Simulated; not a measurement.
Starting structure for Cu on the 1x1 (100) surface of beta Ga2O3 (cut with top plane Ga + 2 O), one in a 1x1 cell, started at the site 'hollow Ga-O-O over Ga at depth 3.2 Å'.

Host crystal: beta Ga2O3, with a band gap (PBE, scalar-relativistic without spin-orbit coupling).

```xyz
21
Lattice="3.0834 0.0000 0.0000 0.0000 5.8773 0.0000 0.0000 0.0000 29.5000" Properties=species:S:1:pos:R:3 pbc="T T T"
O      1.5417     4.2007     9.6584
O      1.5417     1.6669     9.6759
Ga     0.0000     2.9364     9.9449
Ga     1.5417    -0.0091    10.5482
O      0.0000     5.8561    11.6180
O      0.0000     2.9586    11.8676
Ga     1.5417     2.9242    12.8953
Ga     0.0000     0.0596    13.6007
O      1.5417     1.2818    13.7452
O      1.5417     4.5595    13.8238
O      0.0000     5.7406    15.6762
O      0.0000     3.1411    15.7548
Ga     1.5417     4.3632    15.8993
Ga     0.0000     1.4986    16.6047
O      1.5417     1.4642    17.6324
O      1.5417     4.4440    17.8820
Ga     0.0000     4.4320    18.9518
Ga     1.5417     1.4865    19.5551
O      0.0000     2.7560    19.8241
O      0.0000     0.2222    19.8416
Cu     0.2503     1.4891    21.8216
```

All values below come from PBE (plane waves to 420 eV, PAW).

Model: 21-atom slab, 10.2 Å thick at the start under the adsorbate (thin: gaps and levels are the slab's own), 6x4x1 mesh, Fermi-Dirac 0.01 eV, dipole correction, 10 atoms held, the rest relaxed; no symmetry held; spin-polarised, no spin-orbit, no U, no dispersion correction. Held atoms (counted from 1): 1, 2, 3, 4, 5, 6, 7, 8, 9, 10.

Which atoms move most when this structure relaxes, how far, and what energy is gained?

the energy falls by 0.11 eV. The run ends with a moment of 0.0 μB a cell, a value that depends on the mesh. At the end it is bonded to Ga + O. In PBE it is, or lies within 0.03 eV of, the lowest of the starts that converged. Moves over a fifth of the largest (Å, atoms counted from 1):

```csv
atom,Δx,Δy,Δz
Cu21,-0.60,-0.92,0.05
```

Path of the relaxation:

```csv
step,E − E_final (eV),largest force component (eV/Å)
1,0.107,0.352
3,0.082,0.035
5,0.079,0.047
7,0.073,0.085
9,0.052,0.170
11,0.009,0.196
13,0.000,0.091
15,0.000,0.017
```
